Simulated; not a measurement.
Starting structure for the (110) surface of bcc W, one row in 2 of the top plane missing (bottom of the slab: a bare face, its two planes held).

```xyz
11
Lattice="2.7577 0.0000 0.0000 -1.8385 5.1999 0.0000 0.0000 0.0000 27.5000" Properties=species:S:1:pos:R:3 pbc="T T T"
W      0.9192     1.3000     8.1209
W      0.0000     3.8999     8.1209
W     -0.9192     2.6000    10.3726
W      0.0000     0.0000    10.3726
W      0.0000     3.8999    12.6242
W      0.9192     1.3000    12.6242
W      0.0000     0.0000    14.8758
W     -0.9192     2.6000    14.8758
W      0.9192     1.3000    17.1274
W      0.0000     3.8999    17.1274
W      0.0000     0.0000    19.3791
```

The numbers are results of PBE (plane waves to 420 eV, PAW), not measurements.

Slab: 11 atoms, 11.3 Å thick at the start with caps and adatoms (thin: gaps and levels are the slab's own); k 14x7x1, smearing 0.1 eV, dipole-corrected; 4 atoms held, the rest relaxed; symmetry of the start imposed; no spin, no spin-orbit, no U. Held atoms (counted from 1): 1, 2, 3, 4.

Task: Which atoms move most when this structure relaxes, how far, and what energy is gained?

Result: the energy falls by 0.53 eV. In PBE it is, or lies within 0.01 eV a 1x1 cell of, the lowest of the 2 structures of its composition computed so far; subsurface sites and larger cells were not tried. Moves over a fifth of the largest (Å, atoms counted from 1):

```
atom    Δx    Δy     Δz
----  ----  ----  -----
W11   0.00  0.00  -0.29
```

Path of the relaxation:

| step | E − E_final (eV) | largest force component (eV/Å) |
|---|---|---|
| 1 | 0.532 | 3.100 |
| 2 | 0.033 | 0.345 |
| 3 | 0.017 | 0.308 |
| 4 | 0.000 | 0.045 |
| 5 | 0.000 | 0.021 |
| 6 | 0.000 | 0.003 |
